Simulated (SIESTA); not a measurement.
# A worked fit of the energy against the mesh, with one run withheld: the (111) slab of BaF2 (cut from a parent of space group no. 225; 6 atoms in the cell)

```
CELL_PARAMETERS angstrom
      4.37091     0.00000     0.00000
      2.18546     3.78532     0.00000
      0.00000     0.00000    19.35318
ATOMIC_POSITIONS crystal
  Ba 0.00000 0.00000 0.40780
  Ba 0.33333 0.33333 0.59220
  F  0.66667 0.66667 0.36170
  F  0.33333 0.33333 0.45390
  F  0.00000 0.00000 0.54610
  F  0.66667 0.66667 0.63830
```

Computed with GGA PBE, numerical atomic orbitals TZP, PseudoDojo PBE standard norm-conserving potentials (rewritten from UPF to PSML) run with SIESTA.

Base settings: XC.functional = GGA; XC.authors = PBE; potentials = PseudoDojo PBE standard; PAO.BasisSize = TZP; PAO.EnergyShift = 0.01 Ry; MeshCutoff = 400 Ry; kgrid.MonkhorstPack = 3 3 1; OccupationFunction = FD; ElectronicTemperature = 0.01 eV; MaxSCFIterations = 150.

The last step of the ladder, which sets the zero, is kgrid.MonkhorstPack = 16 16 1.

The starting cell has typed, rounded lattice constants, without a prior relaxation at this level. The slab is cut from that crystal, and its faces are unrelaxed. Its lattice was rescaled by up to half a per cent. Spin polarisation is off, though cut faces can carry moments; a gap of a slab can lie between surface states. Values carry the incompleteness of an atom-centred basis.

In a gapped crystal the sum over the mesh converges exponentially with the size of the supercell that the mesh stands for: ln(ΔF) = a + b·N.

| kgrid.MonkhorstPack | divisions along the first axis | F less the last step's (meV/atom) | ln of it |
|---|---|---|---|
| 2 2 1 | 2 | 48.78 | 3.887 |
| 3 3 1 | 3 | 16.08 | 2.778 |
| 4 4 1 | 4 | 5.45 | 1.696 |
| 5 5 1 | 5 | ? | ? |
| 6 6 1 | 6 | 0.83 | -0.186 |

Task: Fit the line to the 4 rows given and predict the withheld one.

Result: Means: x̄ = 3.7500, ȳ = 2.0438. Σ(x − x̄)(y − ȳ) = -8.880 and Σ(x − x̄)² = 8.750, so b = -1.015 and a = ȳ − b·x̄ = 5.8500; each further division cuts the miss by a factor of 2.8. The largest residual of the fitted rows is 0.094. At x = 5 the line gives 0.775, that is 2.17 meV/atom. The run gave 2.09 meV/atom, a miss of 0.08 meV/atom (4 %). The table is a window of a longer ladder. The rows were chosen because the form fits them, the withheld one included, so this shows the method and is no test of the form.

Left out of this page: 5 runs of the series outside the window shown, repeating another row's setting, or not comparable.
